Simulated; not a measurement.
Structures of equal composition on the (0001) surface of wurtzite CdSe (Cd plane on top): 2x2 Se adatom at H3; 2x2 Se adatom at T1; 2x2 Se adatom at T4. The slabs share one bottom face, and each structure is named by its start. These are constructed structures in small cells; real faces may alloy, dewet or reconstruct in larger ones, and not all known structures of the face are among them. Slabs of about 15 Å with all that they carry, Fermi-Dirac smearing of 0.025 eV. Bottom of the slabs: H caps. Relaxed from the named starts with such symmetry as they have, on meshes of like density; energies extrapolated to zero smearing; no spin-orbit coupling, no U. Spin-polarised runs, if any, are marked in brackets, and their order is one that fits the cell; the others ran without spin. Where a second, spin-polarised start was run, the lower counts.

Host crystal: wurtzite CdSe, with a band gap (PBE, scalar-relativistic without spin-orbit coupling).

Method: PBE (plane waves to 420 eV, PAW).

**Question.** Put the candidates in order of energy per 1x1 cell, lowest first, for PBE.

**Answer.** 2x2 Se adatom at H3 (0.000 eV, gap 0.75 eV on the mesh), 2x2 Se adatom at T4 (0.044 eV (1 Se–Se bonds broke), gap 0.56 eV on the mesh), 2x2 Se adatom at T1 (0.363 eV [spin, 0.4 μB a cell], no gap over 0.04 eV on the mesh)
